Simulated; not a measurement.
Lattice thermal conductivity (direction average) of zinc blende GaP from the linearised phonon Boltzmann equation (three-phonon plus isotope scattering), DFT at the PBEsol level; third-order constants from a 54-atom supercell out to 5.0 Å, harmonic mesh 6×6×6, k mesh 6×6×6, scattering mesh 17×17×17. Dynamical quadrupoles are not included in the interpolation of the phonons between the solved wave vectors. Unless called populations, κ holds the coherence term between modes besides the Boltzmann populations.

| T (K) | κ (W/m/K) |
|---|---|
| 200 | 206 |
| 250 | 162 |
| 300 | 135 |
| 400 | 102 |
| 500 | 82.0 |
| 600 | 68.9 |
| 800 | 52.4 |
| 1000 | ? |

Question: Fit a power law y = A x^b to κ (y) against T (x) over the rows shown, predict the withheld row, and say how far to trust it.

Answer: With u = ln x and v = ln y, the means are 5.973 and 4.649, Σ(u−ū)(v−v̄) = -1.452 and Σ(u−ū)² = 1.476, so the slope is -0.983 and the intercept 10.52. The largest residual of the fit is 3.1. At x = 1000 it predicts 41.7; the computed value is 42.3, so the extrapolation misses by -0.6 (-1.5 %). The form of the fit is imposed, not derived, and one withheld row is a single test of it.

Computed at 300 K against measurement: lattice thermal conductivity 135 computed, 100 measured W/(m K) (+35 %; Cormac Toher, Corey Oses, Jose J. Plata et al., Physical Review Materials (2017), arXiv:1611.05714).  

Four-phonon, boundary and defect scattering are left out; adding them would lower the computed value.

Whether this phase is the stable one at each condition was not tested.

The PAW data sets were generated under PBE; their frozen cores and local potentials were regenerated for PBEsol.
